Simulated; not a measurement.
This concerns the energy of one form of La2PtO4 over another. The value is E(A) − E(B), in meV per atom.

A: La2PtO4 (I4/mmm), 7 atoms in the cell; this is a structure built by hand that this text hasn't matched to a measured one; metallic (partly filled levels) with PBE, k-point mesh 10×10×10 on the run's own vectors.
```yaml
crystal:
  lattice:
    - [0.00000, -3.95302, 0.00000]
    - [3.95302, 0.00000, 0.00000]
    - [-1.97651, 1.97651, 6.90999]
  atoms:
    - { symbol: Pt, position: [0.00000, 0.00000, 0.00000] }
    - { symbol: La, position: [0.35717, 0.35717, 0.71435] }
    - { symbol: La, position: [0.64283, 0.64283, 0.28565] }
    - { symbol: O, position: [0.00000, 0.50000, 0.00000] }
    - { symbol: O, position: [0.50000, 0.00000, 0.00000] }
    - { symbol: O, position: [0.19992, 0.19992, 0.39984] }
    - { symbol: O, position: [0.80008, 0.80008, 0.60016] }
```

B: La2PtO4 (I4/mmm), 7 atoms in the cell; this is a cell from a database of computed structures that this text hasn't matched to a measured one; metallic (partly filled levels) with PBE, k-point mesh 10×10×10 on the run's own vectors.
```xyz
7
Lattice="0.0000 -4.0854 0.0000 4.0854 0.0000 0.0000 -2.0427 2.0427 6.3978" Properties=species:S:1:pos:R:3 pbc="T T T"
La     0.0000     0.0000     4.4422
La     2.0427    -2.0427     1.9556
Pt     0.0000     0.0000     0.0000
O      0.0000    -2.0427     3.1989
O      2.0427     0.0000     3.1989
O      2.0427     0.0000     0.0000
O      0.0000    -2.0427     0.0000
```

All numbers come from an electronic-structure code, plane waves with PAW, the program's default PAW set, cutoff 420 eV, 500 eV for r2SCAN. The structures are at rest with PBE; other levels are single points on them. HSE06 runs on coarser k-point meshes, mended by the PBE difference between the two meshes. Neutral cells; Fermi-Dirac smearing of at most 0.05 eV in the solids, energies taken to zero width. The lattices are those relaxed with PBE, so at other levels the solids can be strained, which adds to the spread. A dispersion term (D3(BJ), or D4 for r2SCAN) was computed beside these levels and is taken off wherever the name lacks it. Static lattices, no vibrational contributions. Cells are local rest points, mostly with their start's symmetry. The runs are scalar-relativistic, without spin-orbit coupling. The state moves with the level: A is free of partly filled levels with HSE06 but metallic or partly filled with PBE; B is free of partly filled levels with HSE06 but metallic or partly filled with PBE. No phonons were computed, so the higher form may be unstable once its symmetry is let go.

What value does HSE06 give?

342 meV/atom for A less B, so La2PtO4 (I4/mmm) (B) lies lower.

What do the other levels give, and how wide is the spread?


| Functional | value (meV/atom) | less HSE06 |
|---|---|---|
| PBE | 324 | -18 |
| r2SCAN | 330 | -12 |

The levels span 18 meV/atom, from PBE (324) to HSE06 (342).
